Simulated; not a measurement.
Si on the C site + C on the Si site (Si_C+C_Si) in 4H silicon carbide (start: the C(h) site; Si(k) 1.89 Å away; 96-site cell, 2×2×2 shifted sampling), charge +1. Computed with PBE, PAW (plane waves to 420 eV).

| Property | Result |
|---|---|
| total energy of the defect cell | -42588.0837 eV |
| total energy of the perfect cell | -42583.8514 eV |
| valence-band maximum on the cell's zero | 9.362 eV |
| image correction with alignment | 0.148 eV |
| Fermi level above the maximum | 1.60 eV |

Task: Work out the formation energy.

Result: E_f = E(defect) − E(perfect) − Σ n μ + q (E_VBM + E_F) + E_corr = -4.232 − (0.000) + (10.962) + (0.148) = 6.88 eV.
